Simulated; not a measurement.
L1₂ (Cu3Au-type) Pt3Co, relaxed (plane waves) with several semilocal functionals. Each gives its own volume and its own bulk modulus:

| level | V0 (Å³/atom) | bulk modulus B0 (GPa) | ln V0 | ln B0 |
|---|---|---|---|---|
| PBEsol-D3(BJ) | 13.664 | 290.5 | 2.6148 | 5.6716 |
| LDA | 13.730 | 288.0 | 2.6196 | 5.6630 |
| PBE-D3(BJ) | 14.191 | 253.0 | 2.6526 | 5.5334 |
| revPBE | 14.876 | 213.4 | 2.6997 | 5.3632 |
| RPBE | 14.966 | 208.0 | 2.7058 | 5.3375 |
| rVV10 | 15.086 | 212.3 | 2.7138 | 5.3580 |

**Question.** Fit a straight line to ln B0 against ln V0. What does it predict for PBE-D4, whose volume is 14.255 Å³/atom?

**Answer.** With x = ln V0 and y = ln B0: means 2.66772 and 5.48778; Σ(Δx Δy) = -0.03454, Σ(Δx²) = 0.009941, so the slope is -3.47. At x = 2.6571 the line gives y = 5.48778 + (-3.47) × (2.6571 − 2.66772) = 5.5246, or 250.8 GPa. The run with PBE-D4 gives 249.4 GPa, -0.6 % from the line. The rows used scatter about it by up to 3.1 %, while the largest value lies 40 % above the smallest.

Spin-polarised runs: PBEsol-D3(BJ) (parallel moments), LDA (parallel moments), PBE-D3(BJ) (parallel moments), PBE-D4 (parallel moments), revPBE (parallel moments), RPBE (parallel moments), rVV10 (parallel moments).

The program's density-functional and Hartree–Fock values are scalar-relativistic unless marked +SOC, with PAW data made under PBE.

The program is a first-principles code.
